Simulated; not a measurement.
MgO (Immm), r2SCAN, rigid bands: Condition of this run: uniaxial stress along [110] of 1 GPa (compression positive) (the target of the relaxation). band gap 5.69 eV, N_c = 5.87e18 cm⁻³ and N_v = 2.03e20 cm⁻³ at 300 K, conductivity masses along [001], across the stress, of 0.373 mₑ (electrons) and 2.27 mₑ (holes). Take k_BT = 0.02585 eV.

What thermal injection velocity √(2k_BT/πm) limits a ballistic channel?

8.81e6 cm/s for electrons and 3.57e6 cm/s for holes, a ratio of √(m_h/m_e) = 2.47, for dilute carriers.

Find the intrinsic carrier density and the intrinsic Fermi level.

n_i = √(N_c N_v) exp(−E_g/2k_BT) = 3.45e19 × exp(−110.05) = 5.5e-29 cm⁻³. The level lies (k_BT/2) ln(N_v/N_c) = 46 meV from mid-gap (positive towards the conduction band). Each 0.1 eV added to the gap lowers n_i by a factor of 6.9.

A film of it is 5 nm thick. Estimate the confinement energies in an infinite well.

ħ²π²/(2m t²) = 0.376 eV·nm²/(m/mₑ × t²) gives 40.3 meV for electrons and 6.63 meV for holes, so the gap would widen to about 5.74 eV. Finite barriers and nonparabolic bands lower this, and with several valleys or bands the heaviest mass along the normal sets the lowest level, not this average.

Rigid, parabolic bands with the computed gap; masses take one relaxation time for all states. Spin-orbit coupling is left out.
